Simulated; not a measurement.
# Pressure series in LiNbO3

The reference is ilmenite-type LiNbO₃ (space group R-3, No. 148), a different polymorph from the usual ferroelectric R3c phase.

```
LiNbO3
1.0
    2.59760     1.49972     4.72631
   -2.59760     1.49972     4.72631
    0.00000    -2.99945     4.72631
Li Nb O
2 2 6
Direct
  0.35682   0.35682   0.35682
  0.64318   0.64318   0.64318
  0.14446   0.14446   0.14446
  0.85554   0.85554   0.85554
  0.21570   0.56109   0.95688
  0.78430   0.43891   0.04312
  0.56109   0.95688   0.21570
  0.43891   0.04312   0.78430
  0.95688   0.21570   0.56109
  0.04312   0.78430   0.43891
```

Cell and atoms are relaxed at each pressure.

The values are results of plane-wave PAW DFT at the PBEsol level (unnamed code 420 eV), spin-orbit coupling left out, not measurements.

| pressure (GPa) | volume per atom (Å³/atom) |
|---|---|
| -2 | 11.346 |
| -1 | 11.190 |
| 0 | 11.047 |
| 0.3 | 11.010 |
| 0.7 | 10.954 |
| 1.5 | ? |
| 3 | 10.677 |
| 5 | 10.465 |
| 7.5 | 10.234 |

**Question.** Fit the third-order Birch–Murnaghan form P(V) = (3B₀/2)[(V₀/V)^(7/3) − (V₀/V)^(5/3)]·[1 + (3/4)(B₀′ − 4)((V₀/V)^(2/3) − 1)] (squares taken in P) to the rows shown and predict the withheld row.

**Answer.** Least squares on the printed values gives V₀ = 11.048 Å³/atom, B₀ = 80.4 GPa, B₀′ = 5.1; this predicts 10.853 Å³/atom, and the run gives 10.853 Å³/atom, in agreement.

Load acts through the strain it causes; cell and atoms are relaxed under it. Stability against distortions was not tested. Competing high-pressure phases were not computed.
